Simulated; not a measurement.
Base system: CrCuO₂ (space group R-3m, No. 166; ferromagnetic).

```xyz
4
Lattice="1.4819 0.8556 5.6401 -1.4819 0.8556 5.6401 0.0000 -1.7111 5.6401" Properties=species:S:1:pos:R:3 pbc="T T T"
Cu     0.0000     0.0000     0.0000
Cr     0.0000     0.0000     8.4602
O      0.0000     0.0000     1.8295
O      0.0000     0.0000    15.0910
```

All numbers come from Kohn–Sham DFT with the PBEsol functional, run with PAW and 420 eV plane waves, spin-orbit coupling left out.

Before the change:

The volume per atom is 10.73 Å³.

The change: full substitution Cr → Mo, then cell and atoms are relaxed.

Tabulated Pauling electronegativity and covalent radius: Cr 1.66, 1.39 Å; Mo 2.16, 1.54 Å.

Problem. Estimate the effect on the volume per atom.

Solution. The volume per atom falls by 0.162 Å³ (10.73 Å³ → 10.56 Å³).

No phonon test of stability was made. As relaxed here, CuMoO2 is a hypothetical phase, not in the database extracts checked. No Hubbard U is applied and the magnetic state is the run's own (CuMoO2 not spin-polarised; CrCuO2 ferromagnetic); small cells can't hold the antiferromagnetic order that many such compounds have, so gaps and moments can be off. Spin-polarised in the final run: base; the other runs are not. CuMoO2 has an odd electron count and was run without spin, so a magnetic state with a different volume isn't ruled out. It keeps R-3m, two-coordinate Cu and six-coordinate Mo, but its cell changes shape markedly: from CrCuO2 to CuMoO2, a shrinks from 2.96 to 2.76 Å and c grows from 16.92 to 19.18 Å.
